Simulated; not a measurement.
**BaTiO3: response to strain**

Consider BaTiO₃ (space group Amm2, No. 38; a = 3.9709 Å, b = 5.7840 Å, c = 5.8357 Å). Axes: x, y, z lie along a, b, c of the conventional cell.

Strains are applied to the cell and any free atomic positions relax; under biaxial strain the out-of-plane vector relaxes too; under stress the whole cell relaxes.

Levels (PAW, earlier PAW set): PBE (420 eV, spin-orbit coupling left out); r2SCAN (500 eV, no spin-orbit coupling).

The base cell above is that of PBE; each level relaxes its own structures.

| case | band gap, PBE | band gap, r2SCAN |
|---|---|---|
| biaxial strain +0.65 %, plane normal [001], relaxed out of plane | 2.40 eV | 2.66 eV |
| biaxial strain +0.66 %, plane normal [001], relaxed out of plane | 2.40 eV | 2.66 eV |
| isotropic strain +3.85 % | 2.65 eV | 2.95 eV |
| uniaxial strain ε_xx = −2.56 % | 2.44 eV | 2.70 eV |
| uniaxial strain ε_xx = +4.23 % | 2.36 eV | 2.61 eV |
| uniaxial strain ε_zz = +0.68 % | 2.44 eV | 2.70 eV |
| tensor shear ε_yz = +1.00 % | 2.32 eV | 2.56 eV |
| uniaxial stress, 3 GPa tension along x | 2.31 eV | 2.58 eV |

PBE lies below r2SCAN in every row, by at most 0.30 eV. Near ties aside, they put the cases in the same order.

The relaxations started from the Amm2 structure and kept its mirror plane normal to x, so no polar shift of the atoms along x could appear. Stretching along x or in all directions may favour such a shift, which would change the gap; this was not tested. The final runs are not spin-polarised. This is not the structure that BaTiO3 has at room temperature and ambient pressure.
